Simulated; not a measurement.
Substrate model: beta-cristobalite SiO2(100) with geminal silanols, 2x2 cell, lowest Si atoms H-capped and held; cell 10.3 x 10.3 Å; in-plane lattice constant set by hand; about 5 Å thick over the host's atoms, 20 atoms held. These are PBE-D3(BJ) (plane waves to 420 eV, PAW) values and carry that method's errors. Sampling: 1x1x1 k points. The slab states were run without spin polarisation. A thicker slab, a larger cell or a denser mesh can move such energies by a tenth of an eV or more. No zero-point or entropy terms are included. Each state was relaxed from one prepared geometry.

End state of this step: H2O attacks the fragment of SiH4 (once exchanged) and H2 forms. Atoms near the product:

```csv
atom,x (Å),y (Å),z (Å)
Si(2),5.217,0.447,5.735
Si(3),5.133,5.602,5.714
O(16),5.686,1.809,4.962
O(44),4.002,0.753,6.753
H(45),3.054,0.504,6.609
O(46),6.560,0.035,6.614
H(47),6.413,-0.644,7.290
O(48),6.367,5.173,6.725
H(49),6.211,4.380,7.266
Si(a0),3.327,-2.818,7.003
H(a2),5.275,2.726,8.148
H(a3),4.473,-2.150,7.685
H(a4),2.961,-2.129,5.746
O(b0),2.069,-2.806,8.058
H(b1),5.684,3.090,8.666
H(b2),1.421,-3.529,7.876
```

Q: What energy does it take to move H2 into the gas, one a cell, with the surface relaxed behind it, and what are its closest contacts before it leaves?

A: 0.12 eV. Its closest contacts to the rest of the cell: H(b1)...H(49) 1.98 Å, H(a2)...H(49) 2.10 Å, H(a2)...O(44) 2.73 Å.

The cristobalite slab is an idealised model of a hydroxylated silica surface, not a relaxed bulk phase.
